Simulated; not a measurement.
Consider CdS in the zinc blende structure (space group F-43m, No. 216).

```
CdS
1.0
    0.00000     2.96355     2.96355
    2.96355     0.00000     2.96355
    2.96355     2.96355     0.00000
S Cd
1 1
Cartesian
  4.44532   4.44532   4.44532
  0.00000   0.00000   0.00000
```

Cartesian axes are those of the cell as printed.

All numbers come from an electronic-structure code, PBE, PAW, cutoff 420 eV, without spin-orbit coupling, earlier PAW set.

For the base:

```
Quantity                                    Result
-----------------------------  -------------------
Band gap                                   1.04 eV
Valence-band top at Γ          0.00, 0.00, 0.00 eV
Pressure                                  0.00 GPa
Shortest interatomic distance              2.567 Å
```

It is then changed as follows: tensor shear ε_yz = −3.81 % (engineering shear γ = -0.0762), atoms relaxed at fixed cell.

Predict the new band gap.

The band gap decreases by 0.19 eV, from 1.04 eV to 0.85 eV.

Predict the new valence-band top at Γ.

The valence-band top at Γ (three highest levels, from the VBM) goes from 0.00, 0.00, 0.00 eV to 0.00, -0.18, -0.28 eV.

How does this affect the largest internal atomic displacement?

The largest internal atomic displacement amounts to 0.046 Å.

Estimate the effect on the pressure.

The pressure (mean of the normal stresses, compression positive) stays essentially unchanged (0.00 GPa against -0.05 GPa).

What does the calculation give for the shortest interatomic distance after the change?

The shortest interatomic distance shrinks by 0.009 Å, from 2.567 Å to 2.558 Å.

The cells carry an imposed strain or load. Semilocal Kohn–Sham gaps tend to fall short of experiment. No phonon test of stability was made.
